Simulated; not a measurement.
Start from SrTe in the rock salt structure (space group Fm-3m, No. 225; a = 6.6067 Å). Axes: x, y, z lie along the cube axes.

One thing is altered: uniaxial stress, 3 GPa compression along z; all other stress components relax to zero.

Levels (PAW): PBEsol (420 eV, no SOC); r2SCAN (500 eV, no spin-orbit coupling); HSE06 (420 eV, no spin-orbit coupling).

At the geometry relaxed with PBEsol, these levels gave the following band gaps, in shuffled order: (a) 2.26 eV, (b) 1.94 eV, (c) 1.46 eV.

Question: Match each gap to its level.

Answer: (a) HSE06; (b) r2SCAN; (c) PBEsol.

Single points use the geometry relaxed with PBEsol. The hybrid gap comes from the SCF mesh plus the semilocal run's edge points and a few special points and is an upper bound. With Te present, leaving out spin-orbit coupling can change the band edges. Load acts through the strain it causes; cell and atoms are relaxed under it. Stability under load was not tested beyond the relaxation.
